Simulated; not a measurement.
Pressure series in CdTe

Base system: CdTe in the rock salt structure (space group Fm-3m, No. 225; a = 6.125 Å).

Cell and atoms are relaxed at each pressure.

Calculations: PBE/PAW, spin-orbit coupling left out.

| P (GPa) | V (Å³/atom) |
|---|---|
| -2.01 | 30.156 |
| -1.01 | 29.393 |
| 0.30 | 28.542 |
| 0.70 | 28.311 |
| 1.49 | 27.882 |
| 3.00 | 27.156 |
| 5.00 | 26.338 |
| 7.50 | 25.477 |
| 10.01 | 24.745 |

Q: Fit a third-order Birch–Murnaghan equation of state.

A: Least squares on P(V) = (3B₀/2)[(V₀/V)^(7/3) − (V₀/V)^(5/3)]·[1 + (3/4)(B₀′ − 4)((V₀/V)^(2/3) − 1)] gives V₀ = 28.72 Å³/atom, B₀ = 47 GPa and B₀′ = 4.9.

Load acts through the strain it causes; cell and atoms are relaxed under it. No phonon test of stability was made. No other phases were tried under pressure. The final runs are not spin-polarised. This is not the structure that CdTe has at room temperature and ambient pressure.
